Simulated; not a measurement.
Band offsets of SrZrO3 less SrTiO3 at a (001) junction, both in the cubic perovskite type (SrZrO3 held in this type, which need not be the stable form; untilted and non-polar, as the cell's symmetry holds it, where a distortion can lie lower) on the lattice of SrTiO3 strained by +3 %, plain interfaces, from a 4/4 superlattice relaxed at PBE. Every level ran on that geometry; hybrids on coarser meshes.

Values marked by level come from PBE (plane waves to 420 eV, PAW); HSE06 (plane waves to 420 eV, PAW). Geometries and values that name no level are of the first. No spin–orbit coupling; the runs are not spin-polarised; PBE gaps are too small against experiment. Its k-point mesh 6×6×1, Fermi–Dirac width 0.01 eV. HSE06 ran on meshes of its own (5×5×5, 4×4×1); its edges and gaps are taken over the mesh and over extra points off it, mostly where PBE has its edges.

```tsv
level	valence offset (eV)	conduction offset (eV)	alignment
PBE	-0.16	–	–
HSE06 edges, PBE line-up	?	?	?
HSE06	?	?	–
```

### Question
Fill in the missing entries.

### Answer

- HSE06 edges, PBE line-up, valence offset (eV): -0.19
- HSE06 edges, PBE line-up, conduction offset (eV): +1.52
- HSE06 edges, PBE line-up, alignment: type I
- HSE06, valence offset (eV): -0.14
- HSE06, conduction offset (eV): +1.56

Against the last row, PBE's valence offset differs by -0.02 eV (PBE less that row).
